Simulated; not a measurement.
YNi2B2C: pressure series

Base system: YNi2B2C (space group I4/mmm, No. 139; a = 3.502 Å, c = 10.330 Å; non-magnetic; a cell from a computed database, its experimental status unchecked).

Cell and atoms are relaxed at each pressure.

Level of theory: DFT with PBEsol, PAW potentials and a 420 eV plane-wave cutoff, without spin-orbit coupling.

Two rows of this table had their results exchanged by mistake.

```tsv
pressure	volume per atom (Å³)	shortest distance (Å)	band gap
pressure −2 GPa	10.31	1.485	zero
pressure −1 GPa	10.61	1.494	zero
pressure 0.3 GPa	10.54	1.492	zero
pressure 0.7 GPa	10.52	1.491	zero
pressure 1.5 GPa	10.48	1.490	zero
pressure 3 GPa	10.40	1.488	zero
pressure 5 GPa	10.66	1.495	zero
pressure 7.5 GPa	10.19	1.481	zero
pressure 10 GPa	10.09	1.478	zero
```

### Question
Which two?

### Answer
The rows for pressure −2 GPa and pressure 5 GPa: the volume has to fall steadily with pressure, so 10.66 Å³ belongs to pressure −2 GPa and 10.31 Å³ to pressure 5 GPa.

Load acts through the strain it causes; cell and atoms are relaxed under it. No phonon test of stability was made. No other phases were tried under pressure. Starting moments died away, wholly or in part, for the base; another magnetic solution may exist. All final runs are without spin polarisation. An odd electron count without spin: YNi2B2C.
